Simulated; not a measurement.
Consider the following.

```xyz
2
Lattice="4.2792 0.0000 0.0000 2.1396 3.7059 0.0000 2.1396 -1.2353 1.6957" Properties=species:S:1:pos:R:3 pbc="T T T"
Zn     2.1396     1.2353     0.8479
Cu     0.0000     0.0000     0.0000
```

No spin polarisation.

All numbers come from Kohn–Sham DFT with the PBE functional, run with PAW and 420 eV plane waves, scalar-relativistic without spin-orbit coupling. k-mesh 19×19×19 (Γ-centred); smearing 0.1 eV (Fermi–Dirac).

Estimate the mean in-plane stress (compression positive).

-4.9 GPa.

What band gap does the calculation give?

Zero.

The cells carry an imposed strain or load. Whether these cells are dynamically stable was not tested. The final runs are not spin-polarised. The cell was made from ZnCu in the CsCl type structure (space group Pm-3m, No. 221) by this change: biaxial strain +2.08 %, plane normal [111], relaxed out of plane.
